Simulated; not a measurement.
System: cubic perovskite RbCaF₃ (cubic form, which distorts at low temperature). Method: revPBE (plane waves, PAW).

Settings: plane-wave cutoff 520 eV, 8×8×8 k mesh, Fermi–Dirac smearing 0.01 eV, scalar-relativistic PAW data made under PBE.

Properties against volume:

```
V (Å³/atom)  P (GPa)  direct gap at Γ (eV)  smallest gap on the k mesh (eV)
-----------  -------  --------------------  -------------------------------
18.187          2.87                 6.891                            6.745
18.574          1.80                 6.793                            6.639
18.960          0.84                 6.698                            6.538
19.347         -0.02                 6.606                            6.441
19.734         -0.78                 6.517                            6.348
20.121         -1.47                 6.431                            6.258
20.508         -2.09                 6.348                            6.172
```

The fundamental gap (6.44 eV at the equilibrium volume, with added k points) lies elsewhere than Γ–Γ.

Note: the cell is over a tenth larger than the published one: the level's own overestimate first of all, though another phase or state, or a fault of the published cell, is possible; the relaxation could not lower the start's symmetry, so the cell can be a saddle point above a distorted one.

Spin–orbit coupling is not included.
